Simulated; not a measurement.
Start of a relaxation of bcc Nb (1 1 0) on rock-salt MgO (1 1 0) (film strained to the substrate, started from cuts of the bulks and a machine-learned relaxation; slabs Mg20O20 and Nb12, which can lie off the formulas), prepared with a machine-learned potential:

```
CELL_PARAMETERS angstrom
      3.00777     0.00000     0.01860
      3.00777     8.50724    -0.01789
      0.41089     1.66102    25.02793
ATOMIC_POSITIONS crystal
  Mg 0.29081 0.97467 0.10063
  Mg 0.78291 0.47511 0.10673
  Mg 0.54799 0.24991 0.04684
  Mg 0.02949 0.71914 0.04401
  Mg 0.28303 0.95281 0.22401
  Mg 0.78206 0.45283 0.22591
  Mg 0.53840 0.21154 0.16592
  Mg 0.03051 0.71576 0.16508
  Mg 0.27802 0.93148 0.34547
  Mg 0.77879 0.43104 0.34560
  Mg 0.53134 0.19104 0.28567
  Mg 0.02965 0.69281 0.28530
  Mg 0.27225 0.91065 0.46601
  Mg 0.77398 0.41024 0.46428
  Mg 0.52692 0.16979 0.40665
  Mg 0.02575 0.67140 0.40612
  Mg 0.26524 0.88619 0.58863
  Mg 0.77262 0.39332 0.58121
  Mg 0.52912 0.14785 0.52878
  Mg 0.00582 0.65208 0.52747
  O  0.79410 0.98646 0.04311
  O  0.28384 0.48330 0.05470
  O  0.04639 0.21963 0.10664
  O  0.52588 0.72910 0.10561
  O  0.78472 0.96358 0.16506
  O  0.28308 0.46332 0.16823
  O  0.03377 0.20168 0.22623
  O  0.53107 0.70364 0.22582
  O  0.78019 0.94198 0.28573
  O  0.28045 0.44171 0.28655
  O  0.02864 0.18074 0.34625
  O  0.52815 0.68161 0.34593
  O  0.77576 0.92083 0.40622
  O  0.27639 0.42055 0.40571
  O  0.02559 0.15935 0.46629
  O  0.52121 0.66132 0.46562
  O  0.76877 0.90011 0.52691
  O  0.27153 0.40063 0.52389
  O  0.02127 0.14980 0.58423
  O  0.50303 0.63349 0.58324
  Nb 0.42379 0.57428 0.67590
  Nb 0.72823 0.87511 0.69506
  Nb 0.02858 0.18523 0.67498
  Nb 0.18383 0.37093 0.75874
  Nb 0.52059 0.69872 0.77388
  Nb 0.85361 0.05077 0.76990
  Nb 0.99316 0.18788 0.85929
  Nb 0.31602 0.50909 0.85279
  Nb 0.68506 0.87163 0.85863
  Nb 0.81464 0.00905 0.95492
  Nb 0.11264 0.34530 0.93908
  Nb 0.49855 0.67747 0.93236
```

Computed with PBE (plane waves to 420 eV, PAW). No spin–orbit coupling; the runs are not spin-polarised. Its k-point mesh 9×3×1, Fermi–Dirac width 0.05 eV.

Held fixed: cell quantities a, b, gamma; free forces relaxed under 0.04 eV/Å.

What does it relax into, and how much energy is released?

The energy falls by 1.001 eV, and the end has space group P1.

```
CELL_PARAMETERS angstrom
      3.00782    -0.00021     0.00453
      3.00852     8.50433    -0.21304
      0.29557     1.12647    24.71517
ATOMIC_POSITIONS crystal
  Mg 0.29021 0.94038 0.10093
  Mg 0.76646 0.44282 0.10061
  Mg 0.53037 0.19588 0.04893
  Mg 0.03415 0.69247 0.03806
  Mg 0.27345 0.93366 0.22358
  Mg 0.77055 0.43605 0.22335
  Mg 0.52498 0.18818 0.16484
  Mg 0.02532 0.68818 0.16206
  Mg 0.26581 0.92780 0.34557
  Mg 0.76542 0.42829 0.34485
  Mg 0.51908 0.18115 0.28507
  Mg 0.01857 0.68169 0.28434
  Mg 0.25870 0.92128 0.46786
  Mg 0.75942 0.42120 0.46507
  Mg 0.51377 0.17340 0.40659
  Mg 0.01087 0.67581 0.40630
  Mg 0.25166 0.91436 0.59190
  Mg 0.75684 0.41450 0.58098
  Mg 0.51737 0.16647 0.52939
  Mg 0.99334 0.66898 0.52888
  O  0.78991 0.95823 0.04394
  O  0.27000 0.43291 0.04315
  O  0.02790 0.19181 0.10496
  O  0.52839 0.69165 0.09907
  O  0.77863 0.93644 0.16292
  O  0.27163 0.44007 0.16277
  O  0.02203 0.18471 0.22443
  O  0.52194 0.68494 0.22313
  O  0.76917 0.93111 0.28467
  O  0.26849 0.43176 0.28431
  O  0.01597 0.17769 0.34558
  O  0.51525 0.67837 0.34520
  O  0.76233 0.92453 0.40676
  O  0.26235 0.42474 0.40545
  O  0.01245 0.16942 0.46715
  O  0.50552 0.67302 0.46691
  O  0.75501 0.91772 0.53082
  O  0.25719 0.41786 0.52494
  O  0.01186 0.17701 0.58666
  O  0.49140 0.65200 0.58597
  Nb 0.40321 0.62024 0.67112
  Nb 0.73196 0.91281 0.69992
  Nb 0.05320 0.20132 0.67293
  Nb 0.22082 0.39397 0.76104
  Nb 0.57035 0.71314 0.77148
  Nb 0.87319 0.08544 0.77858
  Nb 0.04782 0.21479 0.86964
  Nb 0.39582 0.52434 0.85230
  Nb 0.69622 0.89191 0.85709
  Nb 0.85928 0.98669 0.95916
  Nb 0.21770 0.40632 0.95640
  Nb 0.54389 0.69845 0.93021
```
